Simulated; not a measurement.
# Pressure series in TaS2

Start from TaS$_{2}$ in the CdI2 type structure (space group P-3m1, No. 164; a = 3.366 Å, c = 5.954 Å; layered, stacked along the Cartesian z axis).

Cell and atoms are relaxed at each pressure.

Method: Kohn–Sham DFT with the r2SCAN+rVV10 functional, run with PAW and 500 eV plane waves, spin-orbit coupling left out.

Candidates:
(a) pressure 4.2 GPa
(b) pressure 1.8 GPa
(c) pressure 30 GPa
(d) pressure 18 GPa

For the base:

c/a ratio: 1.769

Q: Order them by c/a ratio, lowest first.

A: (c) pressure 30 GPa (1.647), (d) pressure 18 GPa (1.655), (a) pressure 4.2 GPa (1.703), (b) pressure 1.8 GPa (1.731)

Load acts through the strain it causes; cell and atoms are relaxed under it. No phonon test of stability was made. Competing high-pressure phases were not computed. All final runs are without spin polarisation. An odd electron count without spin: TaS2.
